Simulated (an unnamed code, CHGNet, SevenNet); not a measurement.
**HgI2 (P4₂/nmc, No. 137, 24 atoms in the cell; start mp-568742): equilibrium volume per atom by level of theory**

No measured value is used here.

```csv
level (code),value (Å³/atom)
CHGNet-r²SCAN,42.89
SevenNet-0,47.64
SevenNet-l3i5,56.75
LDA (unnamed code),37.21
PBE (unnamed code),48.89
PBEsol (unnamed code),40.28
PBE-D3(BJ) (unnamed code),40.05
PBE-D4 (unnamed code),39.79
r²SCAN (unnamed code),43.18
r²SCAN-D4 (unnamed code),41.45
r²SCAN+rVV10 (unnamed code),40.28
```

Density-functional levels without +SOC have no spin–orbit coupling. CHGNet-r²SCAN, SevenNet-l3i5: the cell is longer along c than under the functional behind the potential (13.47 Å against 12.81 Å under r²SCAN, and 16.55 Å against 14.04 Å under PBE). CHGNet-r²SCAN, SevenNet-0, SevenNet-l3i5, LDA, PBE, PBEsol, PBE-D3(BJ), PBE-D4, r²SCAN, r²SCAN-D4, r²SCAN+rVV10: the relaxation could not lower the start's symmetry, so the cell can be a saddle point above a distorted one. SevenNet-l3i5: the cell moved over 20 % in volume from its start. The unnamed code's density-functional and Hartree–Fock values are scalar-relativistic unless marked +SOC, with PAW data made under PBE.

Machine-learned potentials (CHGNet-r²SCAN, SevenNet-0, SevenNet-l3i5) are trained on DFT data: a solid inside that data is no test of them.

A start named mp-… is a Materials Project structure, which need not be a measured phase.

The unnamed code is a program for electronic structure.
